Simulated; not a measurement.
The reference is Mg in the hcp (Mg type) structure (space group P6_3/mmc, No. 194; a = 3.195 Å, c = 5.197 Å; relaxed with 0.1 eV smearing). Axes: x lies along a and z along c of the hexagonal cell.

Method: PBE (PAW, spin-orbit coupling left out).

Strains are applied to the cell and any free atomic positions relax; under biaxial strain the out-of-plane vector relaxes too.

One change was made to it. Results:

| quantity | base | after |
|---|---|---|
| pressure (mean of the normal stresses, compression positive) | 0.0 GPa | 1.2 GPa |
| shortest interatomic distance | 3.187 Å | 3.131 Å |

### Question
Name the change that was made.
A) biaxial strain −2.00 %, plane normal [001], relaxed out of plane
B) biaxial strain +1.00 %, plane normal [001], relaxed out of plane
C) biaxial strain −2.50 %, plane normal [001], relaxed out of plane

### Answer
A, biaxial strain −2.00 %, plane normal [001], relaxed out of plane. For comparison, the shortest interatomic distance in the other runs: biaxial strain +1.00 %, plane normal [001], relaxed out of plane gives 3.184 Å; biaxial strain −2.50 %, plane normal [001], relaxed out of plane gives 3.115 Å.

Stability against distortions was not tested.
